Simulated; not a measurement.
BeS: response to strain

The parent structure is BeS in the zinc blende structure (space group F-43m, No. 216; a = 4.869 Å). Axes: x, y, z lie along the cube axes.

Strains are applied to the cell and any free atomic positions relax; under biaxial strain the out-of-plane vector relaxes too.

The values are results of DFT with r2SCAN, PAW potentials and a 500 eV plane-wave cutoff, no SOC, not measurements.

```csv
variant,smallest direct gap,band gap,ratio −ε⊥/ε∥
base,6.22 eV,3.59 eV,–
"biaxial strain −2.50 %, plane normal [111], relaxed out of plane",5.66 eV,3.37 eV,0.38
"biaxial strain −2.08 %, plane normal [111], relaxed out of plane",5.77 eV,3.41 eV,0.38
"biaxial strain −1.67 %, plane normal [111], relaxed out of plane",?,?,0.37
"biaxial strain −1.25 %, plane normal [111], relaxed out of plane",5.97 eV,3.49 eV,0.37
"biaxial strain −0.83 %, plane normal [111], relaxed out of plane",6.07 eV,3.53 eV,0.37
"biaxial strain −0.42 %, plane normal [111], relaxed out of plane",6.16 eV,3.56 eV,–
```

Complete the table.


- biaxial strain −1.67 %, plane normal [111], relaxed out of plane, smallest direct gap: 5.87 eV
- biaxial strain −1.67 %, plane normal [111], relaxed out of plane, band gap: 3.45 eV

Whether these cells are dynamically stable was not tested.
